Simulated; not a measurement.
# GaN (space group Pnma, No. 62)

GaN is modelled in the orthorhombic space group Pnma (No. 62), Pearson symbol oP8. Conventional cell: a = 6.0645 Å, b = 3.2955 Å, c = 5.4089 Å, α = β = γ = 90.00°. Ga on 4c has 4 N at 1.901–2.059 Å. N on 4c is coordinated by 4 Ga at 1.901–2.059 Å. (Neighbours: up to the widest gap in distance over summed covalent radii, below 1.35, at either atom; cation-cation and far metal-metal contacts left out.)

All numbers come from PBE/PAW, without spin-orbit coupling. Γ-centred 6×10×6 mesh, Fermi–Dirac width 0.05 eV.

The volume per atom comes out as 13.51 Å³ and the density is 5.14 g/cm³. The band gap is 1.61 eV, direct at Γ. The electron mass comes out as 0.16, 0.20, 0.20 mₑ and the lowest conduction-band minima above the VBM is Γ 1.61 eV. The total energy comes out as -2083.824 eV/atom (σ→0; compares only within this code and set-up).

Masses are band curvatures over ±0.01 Å⁻¹ around the edge. Each relaxation kept the symmetry of its starting cell; stability was not tested. The base is a generated model structure; GaN need not exist in this form. This is not the ambient-pressure structure of GaN.
